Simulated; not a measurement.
Take CeO2 in the fluorite structure (space group Fm-3m, No. 225; a = 5.4645 Å) as the base. Axes: x, y, z lie along the cube axes.

All numbers come from an electronic-structure code, PBE, PAW, cutoff 420 eV, spin-orbit coupling left out, earlier PAW set.

For the base:

Band gap: 1.87 eV
Pressure: 0.01 GPa
Volume per atom: 13.60 Å³

Now apply this change: tensile biaxial strain of 1.65 % in the plane normal to [110], as in epitaxy on a mismatched substrate; the out-of-plane cell vector and the atoms relax.

Q: Predict the new band gap.

A: The band gap decreases by 0.04 eV (1.87 eV → 1.83 eV).

Q: How does this affect the pressure?

A: The pressure (mean of the normal stresses, compression positive) drops by 2.73 GPa, from 0.01 GPa to -2.72 GPa.

Q: Predict the new volume per atom.

A: The volume per atom grows by 0.236 Å³, from 13.60 Å³ to 13.83 Å³.

A biaxial case was relaxed in a doubled cell and then solved in the primitive one. Stability against distortions was not tested. Starting moments died away, wholly or in part, for the base; another magnetic solution may exist. The final runs are not spin-polarised.
